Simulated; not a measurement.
Band offsets of BeTe against AlP

Offsets in eV, BeTe less AlP, by the potential line-up in superlattices of n layers of AlP and m of BeTe; lattices are PBE's; HSE06 edges stand on the PBE line-up; where a layer carries a field, the mean of both interfaces. Materials are held in the type named, stable or not.

Methods: PBE (plane waves to 420 eV, PAW); HSE06 (plane waves to 420 eV, PAW). Geometries and values that name no level are of the first. Scalar-relativistic, without spin–orbit coupling; with elements this heavy it can move edges by tenths of an eV. HSE06 ran on meshes of its own (5×4×5); its edges and gaps are taken over the mesh and over extra points off it, mostly where PBE has its edges.

```
type and plane         in-plane lattice  n/m  interfaces  ΔEv PBE  ΔEc PBE  ΔEv HSE06  ΔEc HSE06
---------------------  ----------------  ---  ----------  -------  -------  ---------  ---------
(1) zinc blende (110)               AlP  7/7       plain    +0.72    +0.67      +0.75      +0.67
(2) zinc blende (110)              BeTe  7/7       plain    +0.31    +0.87      +0.33      +0.89
(3) zinc blende (110)                Si  7/7       plain    +0.73    +0.62      +0.77      +0.61
```
